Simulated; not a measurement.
Structure of amorphous In$_{9}$Ga$_{9}$Zn$_{9}$O$_{36}$Cu (periodic cell):

```xyz
64
Lattice="9.3071 0.0000 0.0000 0.0000 9.3071 0.0000 0.0000 0.0000 9.3071" Properties=species:S:1:pos:R:3 pbc="T T T"
In     8.5294     6.3693     7.3776
In     7.8243     4.5849     1.1771
In     4.2890     8.4257     1.2625
In     4.2000     5.6611     2.9506
In     7.4194     3.9622     4.5531
In     7.1004     1.6062     1.1969
In     4.9886     5.5089     8.9181
In     0.6295     9.2035     8.6980
In     5.2248     0.2171     4.3629
Ga     2.1416     1.0894     6.0833
Ga     4.1013     2.1397     8.3101
Ga     8.2780     0.8813     5.7795
Ga     2.1667     7.9677     4.6078
Ga     1.4212     2.9654     4.0533
Ga     1.2005     2.9944     0.9922
Ga     4.2812     2.7826     1.8955
Ga     3.5507     8.2700     7.3551
Ga     4.2917     3.3663     5.1363
Zn     5.5106     6.4405     5.8964
Zn     1.6910     6.0475     0.1026
Zn     6.3408     9.0386     7.8462
Zn     0.6732     5.8449     3.1426
Zn     7.8742     7.4365     4.1099
Zn     7.7089     7.6111     1.0371
Zn     0.1947     0.3822     2.9829
Zn     2.3683     5.2848     6.2358
Zn     0.1932     3.2614     7.5799
O      2.5056     3.1419     5.6927
O      7.5397     3.0708     2.6425
O      3.7845     0.9237     7.0118
O      5.9530     7.7191     0.0426
O      0.8651     4.8085     1.4282
O      7.1085     5.0868     8.4697
O      5.9415     1.5437     8.6810
O      4.9084     7.6891     3.1381
O      3.0476     2.7136     0.4488
O      7.5383     6.1323     5.5676
O      1.2873     1.9396     2.4844
O      8.0322     2.7187     6.3395
O      7.4327     0.0342     4.2969
O      5.7027     2.2143     5.0600
O      5.2838     8.3210     6.2864
O      5.3357     4.9171     4.6884
O      8.5562     0.0996     1.2049
O      2.8213     8.7249     9.0955
O      3.3837     3.5586     3.3244
O      8.8120     2.8392     0.1491
O      3.0736     0.2879     4.4207
O      2.5836     6.1456     4.4183
O      5.3651     4.3056     1.4162
O      4.6609     3.7477     7.4962
O      8.2222     8.9587     7.2156
O      0.5912     1.2836     4.9042
O      1.1970     1.5980     7.6813
O      0.0739     7.2014     9.1222
O      0.6107     7.8342     3.5707
O      1.8492     8.3230     6.4595
O      7.8613     6.2918     2.4657
O      0.9736     5.0903     7.5757
O      0.2314     4.3541     4.3481
O      3.8588     6.3379     7.2588
O      5.1058     1.0906     2.1063
O      3.4463     6.2920     0.9999
Cu     6.4358     3.1679     7.2233
```

Method: PBE, scalar-relativistic without spin-orbit coupling (plane waves to 420 eV, PAW).

The cell was made by melting and quenching with the CHGNet potential and then relaxed with DFT. O atoms were pushed apart under 1.9 Å during the dynamics, to hinder bonds among them. The hot cell started wider than the set density and was brought back towards it in steps. It is the lowest in DFT energy of 2 quenches. It is a model cell: composition and starting density were chosen by hand, and all elements were melted together. No dispersion term was used. Its density started from a set value of 5.95 and ended at 5.95 g/cm³. The simulated quench (nominally 260 K/ps over its main leg) is rapid and tends to freeze in more defects than a deposited or slowly cooled glass has. A cell of this size samples the disorder only roughly. The volume was held where the preparation left it, at a PBE pressure of 0.8 GPa. Stress components on the final sampling reach 1.5 GPa. On a 2×2×2 Γ-centred mesh force components of up to 0.56 eV/Å stay, since the relaxation ran on the zone centre alone.

Neighbours within In-In 3.12 Å, In-Ga 2.90 Å, In-Zn 2.90 Å, In-O 2.82 Å, In-Cu 3.01 Å, Ga-Ga 2.68 Å, Ga-Zn 2.68 Å, Ga-O 2.56 Å, Ga-Cu 2.79 Å, Zn-Zn 2.68 Å, Zn-O 2.60 Å, Zn-Cu 2.79 Å, O-O 1.58 Å, O-Cu 2.38 Å, Cu-Cu 2.90 Å count as bonded. Two cations that share two anions don't count as bonded, nor two that share one unless they lie closer than In-In 3.04 Å, In-Ga 2.82 Å, In-Zn 2.82 Å, In-Cu 2.93 Å, Ga-Ga 2.61 Å, Ga-Zn 2.61 Å, Ga-Cu 2.72 Å, Zn-Zn 2.61 Å, Zn-Cu 2.72 Å, Cu-Cu 2.82 Å.

**Question.** Give the coordination numbers, mean bond lengths and angles.

**Answer.** 
```yaml
Mean coordination of In by anions: 5.67 (3 with 5, 6 with 6)
Mean coordination of Ga by anions: 4.56 (5 with 4, 3 with 5, 1 with 6)
Mean coordination of Zn by anions: 4.22 (7 with 4, 2 with 5)
Mean coordination of O: 3.69 (11 with 3, 25 with 4)
Mean coordination of Cu by anions: 3.00 (1 with 3)
Mean In-O bond: 2.247 Å (spread 0.133 Å, 51 counted)
Mean Ga-O bond: 1.947 Å (spread 0.111 Å, 41 counted)
Mean Zn-O bond: 2.053 Å (spread 0.114 Å, 38 counted)
Mean O-Cu bond: 2.001 Å (spread 0.167 Å, 3 counted)
Bond angle at In: mean 104.5°, spread 28.9°
Bond angle at Ga: mean 107.4°, spread 23.0°
Bond angle at Zn: mean 108.1°, spread 20.3°
Bond angle at O: mean 110.0°, spread 15.8°
```

**Question.** List the pairs of like atoms that count as bonded by the rules above.

**Answer.** There are none by these rules.

**Question.** What Bader charges do the atoms carry, from a run on the zone centre alone?

**Answer.** Means (range): In +1.77 e (+1.71 to +1.84), Ga +1.80 e (+1.76 to +1.86), Zn +1.21 e (+1.17 to +1.26), O -1.22 e (-1.28 to -1.18), Cu +0.94 e (one atom). The zone-centre run holds a moment of 1 μB per cell and a gap, while a 2×2×2 mesh gives a metal without moment. The charge of Cu thus belongs to a state that the coarse sampling favours, and shouldn't be read as its oxidation state in the glass.
```tsv
atom	charge (e)
In1	+1.71
In2	+1.75
In3	+1.73
In4	+1.80
In5	+1.79
In6	+1.74
In7	+1.78
In8	+1.79
In9	+1.84
Ga10	+1.86
Ga11	+1.80
Ga12	+1.78
Ga13	+1.76
Ga14	+1.83
Ga15	+1.79
Ga16	+1.77
Ga17	+1.79
Ga18	+1.77
Zn19	+1.19
Zn20	+1.22
Zn21	+1.18
Zn22	+1.23
Zn23	+1.20
Zn24	+1.17
Zn25	+1.26
Zn26	+1.22
Zn27	+1.23
O28	-1.24
O29	-1.19
O30	-1.24
O31	-1.24
O32	-1.24
O33	-1.19
O34	-1.21
O35	-1.22
O36	-1.25
O37	-1.18
O38	-1.23
O39	-1.18
O40	-1.22
O41	-1.20
O42	-1.21
O43	-1.21
O44	-1.20
O45	-1.22
O46	-1.26
O47	-1.22
O48	-1.23
O49	-1.23
O50	-1.24
O51	-1.19
O52	-1.23
O53	-1.26
O54	-1.22
O55	-1.19
O56	-1.24
O57	-1.28
O58	-1.22
O59	-1.20
O60	-1.21
O61	-1.21
O62	-1.22
O63	-1.21
Cu64	+0.94
```
